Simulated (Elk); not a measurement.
A self-consistent single point of SnAs (Fm-3m, 2 atoms in the cell) with Elk.

Level of theory: PBEsol, all-electron FP-LAPW, Elk's shipped species files, APW+lo basis with extra local orbitals run with Elk.

```
SnAs
1.0
    0.00000     2.87687     2.87687
    2.87687     0.00000     2.87687
    2.87687     2.87687     0.00000
Sn As
1 1
Direct
  0.50000   0.50000   0.50000
  0.00000   0.00000   0.00000
```

Reference input (self-consistent single point, DFT, PBEsol, all-electron FP-LAPW, Elk's shipped species files, APW+lo basis with extra local orbitals): xctype = 22; rgkmax = 8; stype = 0; swidth = 0.00734986 Ha; ngridk = 10 10 10; tforce = true; gmaxvr = 18 1/bohr; lmaxapw = 10; lmaxo = 8; nxlo = 2; lorbcnd = true; lradstp = 2. This run's input differs from it in these lines:

```diff
@@ -63,3 +63,3 @@
 ngridk
-  10 10 10
+  5 5 5
```

Log, with long lists cut:

```
│ Self-consistent loop started │
│ Loop number : 1 │
 total energy                :     -8442.76895294
│ Loop number : 2 │
 total energy                :     -8442.74921943
RMS change in Kohn-Sham potential (target) :   0.8977272339E-01 (  0.1000000000E-05)
Absolute change in total energy (target)   :   0.1973351523E-01 (  0.1000000000E-03)
│ Loop number : 3 │
 total energy                :     -8442.53999173
RMS change in Kohn-Sham potential (target) :   0.8669715747E-01 (  0.1000000000E-05)
Absolute change in total energy (target)   :   0.2141610733     (  0.1000000000E-03)
│ Loop number : 4 │
   [... lines left out ...]
Absolute change in total energy (target)   :   0.4901758966E-03 (  0.1000000000E-03)
│ Loop number : 14 │
 total energy                :     -8435.89438549
RMS change in Kohn-Sham potential (target) :   0.7450130395E-07 (  0.1000000000E-05)
Absolute change in total energy (target)   :   0.1185750170E-03 (  0.1000000000E-03)
│ Loop number : 15 │
 total energy                :     -8435.89438549
RMS change in Kohn-Sham potential (target) :   0.2608494833E-07 (  0.1000000000E-05)
Absolute change in total energy (target)   :   0.2964414853E-04 (  0.1000000000E-03)
Convergence targets achieved

│ Loop number : 16 │

Energies :
 Fermi                       :     0.243462872749
 total energy                :     -8435.89438439

Density of states at Fermi energy :    22.84698625
 (states/Hartree/unit cell)

Estimated indirect band gap :   0.2303289763E-01
 from k-point      7 to k-point     10
Estimated direct band gap   :   0.4944498586E-01
 at k-point      2

Charges :
 core                        :    48.00000000
 valence                     :    35.00000000
 interstitial                :    3.495616023
 muffin-tins (core leakage)
  species :    1 (Sn)
   atom    1                 :    48.07481701     (  0.6692744824E-04)
  species :    2 (As)
   atom    1                 :    31.42956697     (  0.1435424037E-03)
 total in muffin-tins        :    79.50438398
   [... lines left out ...]
   total force               :     0.00000000   -0.00000000   -0.00000000
   total magnitude           :     0.00000000
 species :    2 (As)
  atom :    1
   Hellmann-Feynman          :     0.00000000   -0.00000000    0.00000000
   IBS                       :    -0.00000000    0.00000000   -0.00000000
   total force               :    -0.00000000    0.00000000    0.00000000
   total magnitude           :     0.00000000
```

The run converged in 16 iterations. The count includes the last loop, which Elk runs after its targets are met. Against the reference run the total energy goes up by 16.3 meV/atom.

The starting cell comes from a database of computed structures (which also holds hypothetical and non-ambient phases and stackings), without a prior relaxation at this level. Values depend on the basis (sphere radii, cutoffs, local orbitals), which need not be converged. The run gives no clean gap (levels at the Fermi energy touch, overlap or are partly filled at this smearing), which alone does not show that the compound is a metal. The log's line on a gap gives a spacing of levels on this mesh, which the program prints for metals too.

Cost on one core of a shared machine: roughly 40 s.
